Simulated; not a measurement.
## Response to strain in K2S

The parent structure is K2S in the anti-fluorite structure (space group Fm-3m, No. 225; a = 7.462 Å). Axes: x, y, z lie along the cube axes.

Strains are applied to the cell and any free atomic positions relax; under biaxial strain the out-of-plane vector relaxes too.

Method: PBE (PAW, spin-orbit coupling left out).

Notes on the quantities. energy relative to the base: free energy F.

| biaxial strain, plane normal [001], relaxed out of plane (%) | energy relative to the base (meV/atom) |
|---|---|
| -3 | 7.8 |
| -2.5 | 5.4 |
| -2 | 3.4 |
| -1.5 | 1.9 |
| -1 | ? |
| -0.5 | 0.2 |
| 0 | 0.0 |

### Question
Fit ΔE = Aε² + Bε³ (ε in %) to the rows shown and predict the withheld row.

### Answer
Least squares on the printed values gives A = 0.825 and B = -0.014 meV/atom (largest residual 0.0 meV/atom); this predicts 0.8 meV/atom, and the run gives 0.9 meV/atom, in agreement.

Stability against distortions was not tested.
